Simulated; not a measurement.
Electronic density of states of amorphous Si$_{24}$O$_{49}$Sr, density 2.29 g/cm³, on a 2×2×2 Γ-centred mesh with a Gaussian width of 0.1 eV; energies count from the Fermi level, whose place inside the gap is arbitrary. Cell and mesh are small, so fine structure isn't converged. Computed with PBE, scalar-relativistic without spin-orbit coupling (plane waves to 420 eV, PAW). Sampling: a 2×2×2 Γ-centred mesh; Fermi-Dirac width 0.02 eV; no spin polarisation. At PBE the levels at the filled edge of the gap are localised (band-tail or defect states), and the nearest spread-out levels lie 5.3 eV apart at the zone centre.

It comes from a melt-quench run on a machine-learned potential (CHGNet), relaxed afterwards by DFT. O atoms were pushed apart under 1.9 Å during the dynamics, to hinder bonds among them. The hot cell started wider than the set density and was brought back towards it in steps. It is the lowest in DFT energy of 2 quenches. It is a model cell: composition and starting density were chosen by hand, and all elements were melted together. No dispersion term was used. Its density started from a set value of 2.29 and ended at 2.29 g/cm³. The simulated quench (nominally 400 K/ps over its main leg) is rapid and tends to freeze in more defects than a deposited or slowly cooled glass has. Values belong to this one cell and scatter from quench to quench. The volume was held where the preparation left it and the shape relaxed, at a PBE pressure of 1.4 GPa. Stress components on the final sampling reach 1.4 GPa.

(E - EF (eV), states/(eV atom)): (-12.00, 0.09); (-11.90, 0.12); (-11.80, 0.19); (-11.70, 0.17); (-11.60, 0.15); (-11.50, 0.14); (-11.40, 0.18); (-11.30, 0.18); (-11.20, 0.22); (-11.10, 0.22); (-11.00, 0.19); (-10.90, 0.19); (-10.80, 0.19); (-10.70, 0.19); (-10.60, 0.18); (-10.50, 0.20); (-10.40, 0.22); (-10.30, 0.19); (-10.20, 0.16); (-10.10, 0.15); (-10.00, 0.22); (-9.90, 0.21); (-9.80, 0.17); (-9.70, 0.16); (-9.60, 0.20); (-9.50, 0.16); (-9.40, 0.15); (-9.30, 0.18); (-9.20, 0.22); (-9.10, 0.27); (-9.00, 0.36); (-8.90, 0.44); (-8.80, 0.54); (-8.70, 0.54); (-8.60, 0.44); (-8.50, 0.42); (-8.40, 0.43); (-8.30, 0.46); (-8.20, 0.47); (-8.10, 0.48); (-8.00, 0.54); (-7.90, 0.57); (-7.80, 0.47); (-7.70, 0.46); (-7.60, 0.42); (-7.50, 0.21); (-7.40, 0.06); (-7.30, 0.11); (-7.20, 0.18); (-7.10, 0.22); (-7.00, 0.28); (-6.90, 0.41); (-6.80, 0.53); (-6.70, 0.44); (-6.60, 0.25); (-6.50, 0.23); (-6.40, 0.42); (-6.30, 0.49); (-6.20, 0.52); (-6.10, 0.54); (-6.00, 0.52); (-5.90, 0.59); (-5.80, 0.66); (-5.70, 0.70); (-5.60, 0.70); (-5.50, 0.70); (-5.40, 0.74); (-5.30, 0.84); (-5.20, 0.94); (-5.10, 0.95); (-5.00, 0.84); (-4.90, 0.84); (-4.80, 0.84); (-4.70, 0.92); (-4.60, 0.93); (-4.50, 0.89); (-4.40, 0.91); (-4.30, 0.88); (-4.20, 0.87); (-4.10, 0.85); (-4.00, 0.75); (-3.90, 0.68); (-3.80, 0.62); (-3.70, 0.69); (-3.60, 0.70); (-3.50, 0.51); (-3.40, 0.33); (-3.30, 0.25); (-3.20, 0.12); (-3.10, 0.02); (-3.00, 0.00); (-2.90, 0.00); (-2.80, 0.00); (-2.70, 0.05); (-2.60, 0.15); (-2.50, 0.15); (-2.40, 0.17); (-2.30, 0.16); (-2.20, 0.12); (-2.10, 0.02); (-2.00, 0.04); (-1.90, 0.14); (-1.80, 0.08); (-1.70, 0.01); (-1.60, 0.00); (-1.50, 0.00); (-1.40, 0.00); (-1.30, 0.00); (-1.20, 0.00); (-1.10, 0.00); (-1.00, 0.00); (-0.90, 0.00); (-0.80, 0.00); (-0.70, 0.00); (-0.60, 0.00); (-0.50, 0.00); (-0.40, 0.00); (-0.30, 0.00); (-0.20, 0.00); (-0.10, 0.00); (0.00, 0.00); (0.10, 0.00); (0.20, 0.00); (0.30, 0.00); (0.40, 0.00); (0.50, 0.00); (0.60, 0.00); (0.70, 0.00); (0.80, 0.00); (0.90, 0.00); (1.00, 0.00); (1.10, 0.00); (1.20, 0.00); (1.30, 0.00); (1.40, 0.00); (1.50, 0.00); (1.60, 0.00); (1.70, 0.00); (1.80, 0.02); (1.90, 0.01); (2.00, 0.01); (2.10, 0.02); (2.20, 0.03); (2.30, 0.04); (2.40, 0.04); (2.50, 0.05); (2.60, 0.06); (2.70, 0.07); (2.80, 0.07); (2.90, 0.06); (3.00, 0.03); (3.10, 0.03); (3.20, 0.07); (3.30, 0.11); (3.40, 0.10); (3.50, 0.09); (3.60, 0.09); (3.70, 0.12); (3.80, 0.17); (3.90, 0.20); (4.00, 0.17); (4.10, 0.17); (4.20, 0.18); (4.30, 0.20); (4.40, 0.26); (4.50, 0.31); (4.60, 0.29); (4.70, 0.30); (4.80, 0.28); (4.90, 0.26); (5.00, 0.30); (5.10, 0.37); (5.20, 0.38); (5.30, 0.39); (5.40, 0.44); (5.50, 0.50); (5.60, 0.53); (5.70, 0.56); (5.80, 0.59)

The level gap on this mesh is 3.72 eV; the broadening fills part of it in the curve.
